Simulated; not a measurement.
Terminations of the (111) surface of fcc Pd, measured from the surface 'clean 1x1'. Atoms come from or go to: Bi: rhombohedral Bi, Co: hcp Co, ferromagnetic, F: ½ F2(g), Ge: germanium, In: tetragonal indium, Mg: hcp Mg, Ni: fcc Ni, ferromagnetic, Os: hcp Os, Pd: fcc Pd, Ti: hcp Ti. ΔE is the energy of forming the row's surface from that one (negative: more stable at these reservoirs); the vacuum level's shift is aligned on the shared bottom. No zero-point or thermal terms. These are constructed structures in small cells; real faces may alloy, dewet or reconstruct in larger ones, and not all known structures of the face are among them. Slabs of about 11 Å with all that they carry, Fermi-Dirac smearing of 0.1 eV. Bottom of the slabs: a bare face, its two planes held. Relaxed from the named starts with such symmetry as they have, on meshes of like density; energies extrapolated to zero smearing; no spin-orbit coupling, no U. Spin-polarised runs, if any, are marked in brackets, and their order is one that fits the cell; the others ran without spin. A dash marks a value that is undefined for that row (no clear gap, or no work function of a gapped slab) or was not read reliably on its mesh.

Calculation: PBE (plane waves to 420 eV, PAW).

```tsv
surface	atoms added per 1x1	ΔE per 1x1 (eV)	shift of the vacuum level (eV)	work function (eV)
a pseudomorphic layer of Os in the other hollow	+1 Os	1.15	0.39	5.60
a layer of Mg in place of the second plane	+1 Mg, -1 Pd	-1.28	-0.57	4.63
(√3x√3)R30°, one Pd adatom	+0.333 Pd	0.34	-1.07	4.15
a pseudomorphic layer of Co in the other hollow [spin, 2.7 μB a cell]	+1 Co	0.60	-0.50	4.72
a layer of Mg in place of the third plane	+1 Mg, -1 Pd	(withheld)	0.07	5.32
one row in 2 of the top plane missing	-0.5 Pd	0.31	-0.75	4.46
a pseudomorphic layer of Ti in the other hollow	+1 Ti	-0.17	-0.82	4.39
a layer of Ge in place of the second plane	+1 Ge, -1 Pd	(withheld)	-0.48	4.75
(√3x√3)R30° surface alloy, Bi on one Pd site of the top plane	+0.333 Bi, -0.333 Pd	-0.63	-0.92	4.30
a layer of In in place of the second plane	+1 In, -1 Pd	-0.11	-0.36	4.85
(√3x√3)R30° layer of F, one a cell, on the site that continues the host's stacking	+0.333 F	(withheld)	1.31	6.53
a pseudomorphic layer of Ni in the host's stacking [spin, 1.5 μB a cell]	+1 Ni	(withheld)	-0.41	4.81
```

### Question
What belongs in the gaps?

### Answer

- a layer of Mg in place of the third plane, ΔE per 1x1 (eV): -1.06
- a layer of Ge in place of the second plane, ΔE per 1x1 (eV): -0.59
- (√3x√3)R30° layer of F, one a cell, on the site that continues the host's stacking, ΔE per 1x1 (eV): -0.67
- a pseudomorphic layer of Ni in the host's stacking [spin, 1.5 μB a cell], ΔE per 1x1 (eV): 0.46
